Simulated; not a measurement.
# Ge3N4, response to strain

The parent structure is Ge₃N₄ (space group P6_3/m, No. 176; a = 8.129 Å, c = 3.114 Å). Axes: x lies along a and z along c of the hexagonal cell.

Strains are applied to the cell and any free atomic positions relax; under biaxial strain the out-of-plane vector relaxes too; under stress the whole cell relaxes.

Level of theory: PBE (plane waves to 420 eV, PAW, scalar-relativistic without spin-orbit coupling).

```csv
change,band gap,volume per atom,electron mass
base,1.82 eV,12.73 Å³,"0.21 mₑ along c, 0.24 mₑ across (at Γ)"
"biaxial strain −0.59 %, plane normal [001], relaxed out of plane",1.95 eV,(withheld),"0.21 mₑ out of plane, 0.25 mₑ in plane (at Γ)"
"biaxial strain +0.75 %, plane normal [001], relaxed out of plane",1.65 eV,12.88 Å³,"0.21 mₑ out of plane, 0.23 mₑ in plane (at Γ)"
uniaxial strain ε_xx = +0.66 %,1.74 eV,12.81 Å³,"0.21 mₑ along z, 0.24 mₑ across (at Γ)"
"uniaxial stress, 3 GPa compression along x",1.90 eV,(withheld),"0.26 mₑ along x, 0.24 mₑ along y, 0.21 mₑ along z (at Γ)"
```

### Question
What belongs in the blanks?

### Answer

- biaxial strain −0.59 %, plane normal [001], relaxed out of plane, volume per atom: 12.61 Å³
- uniaxial stress, 3 GPa compression along x, volume per atom: 12.65 Å³

Masses are band curvatures over ±0.01 Å⁻¹ around the edge. Stability under load was not tested beyond the relaxation.

The program is a quantum-chemistry and plane-wave code.
